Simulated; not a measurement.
A structure of TiS2 on TaS2 (TaS2 trigonal-prismatic (1H); TiS2 octahedral (1T); facing S atop S, which symmetry holds and which is mostly a maximum against sliding; layers strained to one cell) off equilibrium:

```xyz
6
Lattice="3.3128 0.0000 0.0000 -1.6564 2.8690 0.0000 0.0000 0.0000 27.1000" Properties=species:S:1:pos:R:3 pbc="T T T"
S      1.6564     0.9563     9.0000
Ta     0.0000     1.9127    10.5700
S      1.6564     0.9563    12.1400
S      1.6564     0.9563    15.2400
Ti     0.0000     0.0000    16.6700
S      0.0000     1.9127    18.1000
```

The numbers are results of PBE+D3(BJ) (plane waves to 420 eV, PAW), not measurements. No spin–orbit coupling; the runs are not spin-polarised. Its k-point mesh 15×15×1, Fermi–Dirac width 0.05 eV. A dipole correction is on.

Problem. What forces act on the atoms (eV/Å, in the order given)?

Solution. 
```tsv
atom	Fx	Fy	Fz
S1	0.000	0.000	-0.007
Ta2	0.000	0.000	0.189
S3	0.000	0.000	-0.307
S4	0.000	0.000	-0.079
Ti5	0.000	0.000	-0.127
S6	0.000	0.000	0.330
```
